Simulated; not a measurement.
## ZnS with two functionals, uniaxial strain ε_zz = +0.65 %

Start from ZnS in the zinc blende structure (space group F-43m, No. 216; a = 5.443 Å). Axes: x, y, z lie along the cube axes.

(Cell as relaxed with PBE.)

Levels (PAW, earlier PAW set): PBE (420 eV, scalar-relativistic without spin-orbit coupling); PBEsol (420 eV, no spin-orbit coupling).

Each level relaxes its own structure.

```
base                      PBE    PBEsol
-------------------  --------  --------
volume per atom      20.16 Å³  19.22 Å³
lattice parameter a  544.3 pm  535.7 pm
band gap              2.01 eV   2.08 eV
```

Modification: the cell is stretched by 0.65 % along z with no lateral relaxation, atoms relaxed at fixed cell.

| quantity | PBE | PBEsol |
|---|---|---|
| pressure (mean of the normal stresses, compression positive) | -0.44 GPa | -0.51 GPa |
| band gap | 1.98 eV | 2.04 eV |
| shift of the gap caused by the change | -0.04 eV | -0.04 eV |

PBE's pressure lies 0.076 GPa above PBEsol's; PBE's band gap lies 0.068 eV below PBEsol's; the two agree on the shift of the gap caused by the change. Neither level is exact; PBEsol is the comparison here, not a measurement.

Stability against distortions was not tested.
